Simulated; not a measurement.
Input and output of a self-consistent single point for RhS2 (Pa-3, 12 atoms in the cell) (unnamed code).

Computed with LDA (PW92), default PAW files made with PBE (plane waves; the unnamed code).

```
RhS2
1.0
    5.46306     0.00000     0.00000
    0.00000     5.46306     0.00000
    0.00000     0.00000     5.46306
Rh S
4 8
Cartesian
  0.00000   0.00000   0.00000
  2.73153   0.00000   2.73153
  2.73153   2.73153   0.00000
  0.00000   2.73153   2.73153
  2.09781   2.09781   2.09781
  0.63371   3.36524   4.82934
  4.82934   0.63371   3.36524
  3.36524   4.82934   0.63371
  3.36524   3.36524   3.36524
  4.82934   2.09781   0.63371
  0.63371   4.82934   2.09781
  2.09781   0.63371   4.82934
```

Reference input (self-consistent single point, DFT, LDA (PW92), plane waves, default PAW files made with PBE): kpoints.mp_grid.grid = 5 5 5; hamiltonian.xc = lda; hamiltonian.pseudopotentials = {kind: paw} (the program's default PAW files); scf.occupations.method = cold; scf.occupations.width = 0.2 eV. This run's input differs from it in these lines:

Unnamed-code input:
```diff
@@ -25,3 +25,3 @@
 scf:
-  occupations: { method: cold, width: 0.2 }
+  occupations: { method: cold, width: 0.05 }
 output:
```

The program printed (abridged):

```
SCF iter   1: F=—  HF=-32076.600728 eV  |F-HF|=—  |Δ(HF+E_count)|=         —  Δρ=7.30e-3  dr2=2.83e-2  ethr=1.77e-3  ⟨swp⟩=7.5  Hψ=3100  notcnv=0  defer=1
all-band conjugate gradients solve this SCF's bands
preconditioner: auto → Kerker (q_TF=auto, 2.578 Å⁻¹)
SCF iter   2: F=—  HF=-32076.596433 eV  |F-HF|=—  |Δ(HF+E_count)|=   4.29e-3  S|Δr|=    0.00e0  Δρ=3.95e-3  dr2=8.37e-3  ethr=2.44e-5  ⟨swp⟩=2.3  Hψ=1281  notcnv=0  defer=9
   [... lines left out ...]
SCF iter   5: F=—  HF=-32076.594409 eV  |F-HF|=—  |Δ(HF+E_count)|=   1.21e-6  S|Δr|=    0.00e0  Δρ=3.95e-5  dr2=2.70e-6  ethr=2.51e-8  ⟨swp⟩=2.8  Hψ=1362  notcnv=0  defer=9
SCF iter   6: F=—  HF=-32076.594409 eV  |F-HF|=—  |Δ(HF+E_count)|=   3.28e-7  S|Δr|=    0.00e0  Δρ=8.66e-6  dr2=1.14e-7  ethr=2.33e-9  ⟨swp⟩=2.3  Hψ=1221  notcnv=0  defer=9
SCF iter   7: F=-32076.594409 eV  HF=-32076.594409 eV  |F-HF|=1.63e-9  |Δ(HF+E_count)|=   1.39e-8  S|Δr|=    0.00e0  Δρ=2.08e-6  dr2=5.05e-9  ethr=8.62e-11  ⟨swp⟩=9.2  Hψ=2807  notcnv=0
SCF 1 converged in 7 iterations: F = -32076.594409 eV  dr2 = 5.05e-9
Stability not checked (fill_not_monotonic)
Free energy (F): -32076.594409 eV
Internal energy: -32076.589788 eV  (E = F + TS)
E sigma→0 (E₀):  -32076.592869 eV
Entropy (-TS):   -0.004621 eV (-0.385 meV/atom)
Fermi energy:    16.417426 eV
--- Forces (eV/Å), atoms counted from 1 ---
  atom   1  Rh     0.00000000    -0.00000000     0.00000000
  atom   2  Rh     0.00000000    -0.00000000     0.00000000
  atom   3  Rh     0.00000000    -0.00000000    -0.00000000
  atom   4  Rh     0.00000000    -0.00000000     0.00000000
   [... lines left out ...]
  atom  12  S     -0.07820995     0.07820995    -0.07820995
--- Stress (GPa, compression-positive) ---
       18.926718       0.000000       0.000000
        0.000000      18.926718       0.000000
        0.000000       0.000000      18.926718
  P = ⅓ Tr σ = 18.9267 GPa (189.267 kbar)
  The stress holds the Pulay correction. Without it, at fixed plane waves, as pw.x and ABINIT print it: P = 18.8644 GPa
```

The run converged in 7 iterations. Against the reference run the free energy rises by 2.7 meV/atom, the pressure goes from 18.58 to 18.93 GPa and the largest force goes from 0.202 to 0.135 eV/Å. Both runs treat this metal on the same 5 × 5 × 5 mesh, which is coarse for the narrower smearing, so these changes may hold mesh error as well as the effect of the width; a denser mesh would tell them apart.

The starting cell comes from a database of published, mostly measured structures (it also holds non-ambient and calculated ones), without a prior relaxation at this level. Its lattice was rescaled by a random factor within 2.5 % of one. Spin polarisation is off. With a pressure of about 19 GPa the cell is away from its equilibrium volume at this level. The unnamed code's pressure includes its estimate of the finite-basis (Pulay) stress.
